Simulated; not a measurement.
(GaP)7/(ZnS)7 zinc blende (110) superlattice on ZnS, space group Pmm2.

```yaml
crystal:
  lattice:
    - [3.84930, 0.00000, 0.00000]
    - [0.00000, 5.44334, 0.00000]
    - [0.00000, 0.00000, 27.20572]
  atoms:
    - { symbol: Ga, position: [0.00000, 0.99689, 0.00228] }
    - { symbol: P, position: [0.50000, 0.24424, 0.99956] }
    - { symbol: Ga, position: [0.50000, 0.48239, 0.07228] }
    - { symbol: P, position: [0.00000, 0.73546, 0.07213] }
    - { symbol: Ga, position: [0.00000, 0.98419, 0.14421] }
    - { symbol: P, position: [0.50000, 0.23663, 0.14440] }
    - { symbol: Ga, position: [0.50000, 0.48398, 0.21627] }
    - { symbol: P, position: [0.00000, 0.73643, 0.21627] }
    - { symbol: Ga, position: [0.00000, 0.98419, 0.28833] }
    - { symbol: P, position: [0.50000, 0.23663, 0.28815] }
    - { symbol: Ga, position: [0.50000, 0.48239, 0.36027] }
    - { symbol: P, position: [0.00000, 0.73546, 0.36042] }
    - { symbol: Ga, position: [0.00000, 0.99689, 0.43027] }
    - { symbol: P, position: [0.50000, 0.24424, 0.43299] }
    - { symbol: Zn, position: [0.50000, 0.50113, 0.50217] }
    - { symbol: S, position: [0.00000, 0.75941, 0.50407] }
    - { symbol: Zn, position: [0.00000, 0.01597, 0.57473] }
    - { symbol: S, position: [0.50000, 0.26475, 0.57510] }
    - { symbol: Zn, position: [0.50000, 0.51467, 0.64564] }
    - { symbol: S, position: [0.00000, 0.76461, 0.64537] }
    - { symbol: Zn, position: [0.00000, 0.01445, 0.71627] }
    - { symbol: S, position: [0.50000, 0.26445, 0.71627] }
    - { symbol: Zn, position: [0.50000, 0.51467, 0.78691] }
    - { symbol: S, position: [0.00000, 0.76461, 0.78718] }
    - { symbol: Zn, position: [0.00000, 0.01597, 0.85782] }
    - { symbol: S, position: [0.50000, 0.26475, 0.85744] }
    - { symbol: Zn, position: [0.50000, 0.50113, 0.93038] }
    - { symbol: S, position: [0.00000, 0.75941, 0.92848] }
```

Level of theory: PBE (plane waves to 420 eV, PAW). Spin–orbit coupling is left out; PBE gaps are too small against experiment. Its k-point mesh 6×5×1, Fermi–Dirac width 0.01 eV.

Problem. List the four levels on each side of the gap at Γ of this cell's own (folded) zone, from the top of the valence band.

Solution. 
```csv
band,E − E_v (eV)
v4,-0.389
v3,-0.195
v2,-0.174
v1,0.000
c1,1.374
c2,1.870
c3,2.036
c4,2.178
```
